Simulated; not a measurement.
# Pressure series in LaF3

The reference is LaF3 (space group P6_3/mmc, No. 194; a = 4.1293 Å, c = 7.2869 Å).

This is the idealised small cell of the tysonite structure; real LaF3 at ambient conditions is a distorted, trigonal variant (P-3c1) with a larger cell. Cell and atoms are relaxed at each pressure within the P6_3/mmc symmetry.

Calculations: DFT with PBEsol, PAW potentials and a 420 eV plane-wave cutoff, no spin-orbit coupling.

Notes on the quantities. band gap: an upper bound in every row, since band edges are sought only at sampled k-points.

```tsv
case	band gap	lattice parameter a
base	6.03 eV	4.129 Å
pressure 0.3 GPa	6.04 eV	4.126 Å
pressure 0.7 GPa	6.05 eV	4.121 Å
pressure 1.5 GPa	6.08 eV	4.113 Å
pressure 3 GPa	6.13 eV	4.097 Å
pressure 5 GPa	6.20 eV	4.077 Å
pressure 7.5 GPa	6.27 eV	4.055 Å
pressure 10 GPa	6.34 eV	4.034 Å
```

Load acts through the strain it causes; cell and atoms are relaxed under it. Stability against distortions was not tested. No other phases were tried under pressure.
